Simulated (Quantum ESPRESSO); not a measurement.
Input and output of a self-consistent single point for a (001) slab of NaF (cut from a parent of space group no. 225; 8 atoms in the cell) (Quantum ESPRESSO).

Level of theory: PBE, GBRV 1.5 ultrasoft (PBE) pseudopotentials (plane waves; Quantum ESPRESSO 7.5).

```xyz
8
Lattice="3.2837 0.0000 0.0000 -3.2837 3.2837 0.0000 0.0000 0.0000 20.9658" Properties=species:S:1:pos:R:3 pbc="T T T"
F     -1.6419     1.6419     9.3220
F      0.0000     0.0000     7.0000
F     -1.6419     1.6419    13.9658
F      0.0000     0.0000    11.6438
Na     0.0000     0.0000     9.3220
Na    -1.6419     1.6419     7.0000
Na     0.0000     0.0000    13.9658
Na    -1.6419     1.6419    11.6438
```

Reference input (self-consistent single point, DFT, PBE, plane waves, GBRV 1.5 ultrasoft (PBE) pseudopotentials): ecutwfc = 40 Ry; ecutrho = 200 Ry; occupations = smearing; smearing = fermi-dirac; degauss = 0.000734986 Ry; mixing_mode = local-TF; potentials = {F: f_pbe_v1.4.uspp.F.UPF, Na: na_pbe_v1.5.uspp.F.UPF}; K_POINTS = automatic 5 5 1 0 0 0; conv_thr = 1e-10 Ry; mixing_beta = 0.3. This run's input differs from it in these lines:

```diff
@@ -13,4 +13,4 @@
    ntyp = 2
-   ecutwfc = 40
-   ecutrho = 200
+   ecutwfc = 28
+   ecutrho = 140
    occupations = 'smearing'
```

Output (repeated stretches shortened):

```
     Self-consistent Calculation

     iteration #  1     ecut=    28.00 Ry     beta= 0.30

---- Real-time Memory Report at c_bands before calling an iterative solver
           123 MiB given to the printing process from OS
            51 MiB allocation reported by mallinfo(arena+hblkhd)
------------------

     negative rho (up, down):  1.796E-04 0.000E+00

     total energy              =    -576.71997011 Ry
     estimated scf accuracy    <       0.93087696 Ry

     iteration #  2     ecut=    28.00 Ry     beta= 0.30

---- Real-time Memory Report at c_bands before calling an iterative solver
   [... lines left out ...]
           185 MiB given to the printing process from OS
            97 MiB allocation reported by mallinfo(arena+hblkhd)
------------------

     negative rho (up, down):  2.321E-03 0.000E+00

     total energy              =    -576.58092978 Ry
     estimated scf accuracy    <          3.0E-10 Ry

     iteration # 24     ecut=    28.00 Ry     beta= 0.30

---- Real-time Memory Report at c_bands before calling an iterative solver
           185 MiB given to the printing process from OS
            97 MiB allocation reported by mallinfo(arena+hblkhd)
------------------

     negative rho (up, down):  2.322E-03 0.000E+00
     End of self-consistent calculation

     the Fermi energy is     1.6067 ev

!    total energy              =    -576.58092978 Ry
     estimated scf accuracy    <          1.8E-11 Ry
     smearing contrib. (-TS)   =       0.00000000 Ry
     internal energy E=F+TS    =    -576.58092978 Ry

     convergence has been achieved in  24 iterations

     Forces acting on atoms (cartesian axes, Ry/au):

     atom    1 type  1   force =     0.00000000    0.00000000   -0.00042166
     atom    2 type  1   force =     0.00000000   -0.00000000   -0.00613571
     atom    3 type  1   force =     0.00000000    0.00000000    0.00613571
     atom    4 type  1   force =     0.00000000    0.00000000    0.00042166
     atom    5 type  2   force =     0.00000000    0.00000000   -0.00055100
   [... lines left out ...]

     Total force =     0.008744     Total SCF correction =     0.000011

          total   stress  (Ry/bohr**3)                   (kbar)     P=     -126.34
  -0.00087280  -0.00000000   0.00000000         -128.39       -0.00        0.00
  -0.00000000  -0.00087280   0.00000000           -0.00     -128.39        0.00
   0.00000000   0.00000000  -0.00083101            0.00        0.00     -122.25

   JOB DONE.
```

The run converged in 24 iterations. Against the reference run the free energy goes up by 342 meV/atom, the largest force goes from 0.149 to 0.158 eV/Å and the gap on the mesh goes from 5.578 to 5.451 eV. The pressure goes from 0.24 to -12.6 GPa: this is Pulay stress from the too small basis, not a real strain of the slab.

The starting cell has typed, rounded lattice constants, without a prior relaxation at this level. The slab is cut from that crystal, and its faces are unrelaxed. Its lattice was rescaled by up to half a per cent. Spin polarisation is off, as suits a closed-shell ionic slab; a gap of a slab can lie between surface states.

Cost on one core of a shared machine: roughly 50 s.
